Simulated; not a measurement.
# H2O on the 1x1 (11-20) surface of corundum (cut with top plane 3 O), one in a 1x1 cell, started at the site 'top O #2'

Host crystal: corundum, with a band gap (PBE, scalar-relativistic without spin-orbit coupling).

All values below come from PBE with D3(BJ) dispersion (plane waves to 420 eV, PAW).

Set-up: 33 atoms, 6.6 Å thick at the start under the adsorbate (thin: gaps and levels are the slab's own); mesh 4x3x1; 0.01 eV smearing; dipole correction on; 13 atoms held, the rest relaxed; no symmetry held; no spin, no spin-orbit, no U. At the end it is bonded to Al + O. In D3-corrected PBE this state lies 0.08 eV over the lowest of the starts that converged ('top Al', where the adsorbate came apart).

```json
{
  "energy of the end state, in which the adsorbate came apart, against H2O(g)": "-48.7 kcal/mol",
  "gap_of_the_slab_on_its_k_mesh": "3.24 eV",
  "highest_filled_level_below_the_top_vacuum_level": "5.73 eV",
  "change_of_the_step_from_the_bottom_to_the_top_vacuum_level_against_the_clean_slab": "-1.18 eV",
  "energy_released_by_relaxation": "7.05 eV",
  "height of the binding atom over the mean of the host atoms within 0.3 Å of the top one": "1.055 Å",
  "largest_move_of_a_host_atom": "0.44 Å",
  "caution": "the clean host was not checked against rearrangement in a larger or rattled cell",
  "note": "in the relaxation the adsorbate left its starting site by 2.7 Å",
  "cost": "roughly 29 core-minutes"
}
```

A negative adsorption energy means that the adsorbate is more stable on the surface than in its reference.
